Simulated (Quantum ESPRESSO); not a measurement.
Worked example: self-consistent single point of PtTe2 (P-3m1, 3 atoms in the cell) in Quantum ESPRESSO.

Method of the run: LDA (PZ), PSlibrary PAW (LDA) pseudopotentials (plane waves; Quantum ESPRESSO 7.5).

```xyz
3
Lattice="2.0150 -3.4901 0.0000 2.0150 3.4901 0.0000 0.0000 0.0000 5.2200" Properties=species:S:1:pos:R:3 pbc="T T T"
Te     2.0150     1.1634     1.3259
Te     2.0150    -1.1634     3.8941
Pt     0.0000     0.0000     0.0000
```

Reference input (self-consistent single point, DFT, PBE, plane waves, PSlibrary PAW (PBE) pseudopotentials): ecutwfc = 45 Ry; ecutrho = 450 Ry; occupations = smearing; smearing = gaussian; degauss = 0.0147 Ry; potentials = {Te: Te.pbe-n-kjpaw_psl.1.0.0.UPF, Pt: Pt.pbe-n-kjpaw_psl.1.0.0.UPF}; K_POINTS = automatic 10 10 7 0 0 0; conv_thr = 1e-11 Ry; mixing_beta = 0.7. This run's input differs from it in these lines:

```diff
@@ -23,4 +23,4 @@
 ATOMIC_SPECIES
-Te   127.6000  Te.pbe-n-kjpaw_psl.1.0.0.UPF
-Pt   195.0840  Pt.pbe-n-kjpaw_psl.1.0.0.UPF
+Te   127.6000  Te.pz-n-kjpaw_psl.1.0.0.UPF
+Pt   195.0840  Pt.pz-n-kjpaw_psl.1.0.0.UPF
 CELL_PARAMETERS {bohr}
```

The program printed (abridged):

```
     Self-consistent Calculation

     iteration #  1     ecut=    45.00 Ry     beta= 0.70

     Threshold (ethr) on eigenvalues was too large:
     Diagonalizing with lowered threshold

     total energy              =   -1429.45766776 Ry
     estimated scf accuracy    <       0.10882334 Ry

     iteration #  2     ecut=    45.00 Ry     beta= 0.70

     total energy              =   -1429.45281834 Ry
     estimated scf accuracy    <       0.34728821 Ry

     iteration #  3     ecut=    45.00 Ry     beta= 0.70

     total energy              =   -1429.50846349 Ry
     estimated scf accuracy    <       0.00153142 Ry

   [... 8 blocks of this kind left out ...]

     iteration # 12     ecut=    45.00 Ry     beta= 0.70

     total energy              =   -1429.51016848 Ry
     estimated scf accuracy    <          1.5E-11 Ry

     iteration # 13     ecut=    45.00 Ry     beta= 0.70
     End of self-consistent calculation

     the Fermi energy is     9.7270 ev

!    total energy              =   -1429.51016848 Ry
     estimated scf accuracy    <          4.9E-13 Ry
     smearing contrib. (-TS)   =      -0.00191259 Ry
     internal energy E=F+TS    =   -1429.50825588 Ry

     convergence has been achieved in  13 iterations

     Forces acting on atoms (cartesian axes, Ry/au):

     atom    1 type  1   force =     0.00000000    0.00000000    0.01154753
     atom    2 type  1   force =     0.00000000    0.00000000   -0.01154753
     atom    3 type  2   force =     0.00000000    0.00000000    0.00000000

     Total force =     0.016331     Total SCF correction =     0.000001

          total   stress  (Ry/bohr**3)                   (kbar)     P=       -2.97
  -0.00001612   0.00000000   0.00000000           -2.37        0.00        0.00
   0.00000000  -0.00001612   0.00000000            0.00       -2.37        0.00
   0.00000000   0.00000000  -0.00002837            0.00        0.00       -4.17

   JOB DONE.
```

The run converged in 13 iterations. Against the reference run the pressure goes from 6.20 to -0.30 GPa and the largest force goes from 0.669 to 0.297 eV/Å.

The starting cell has typed, rounded lattice constants, without a prior relaxation at this level. Spin polarisation is off.

Cost on one core of a shared machine: roughly 2 min.
